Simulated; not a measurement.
Take Ni₂Si (space group P6_3/mmc, No. 194; a = 3.872 Å, c = 4.930 Å; non-magnetic) as the base.

All numbers come from r2SCAN (PAW; 500 eV plane waves; scalar-relativistic without spin-orbit coupling), earlier PAW set.

Base values:

The lattice parameter a is 387.2 pm and the c/a ratio comes out as 1.273.

One thing is altered: full substitution Si → Zn; the structure is relaxed again.

Question: How does this affect the lattice parameter a and c/a ratio?

Answer: The lattice parameter a goes up by 16.27 pm (387.2 pm → 403.4 pm); the c/a ratio falls by 0.0817 (1.273 → 1.192).

The magnetic state is the one reached from the starting moments; the real material's order can differ, and small cells can't hold many antiferromagnetic ones. No phonon test of stability was made. Seeded moments were not kept for Si → Zn and the base. Spin-polarised in the final run: ZnNi2; the other runs are not.
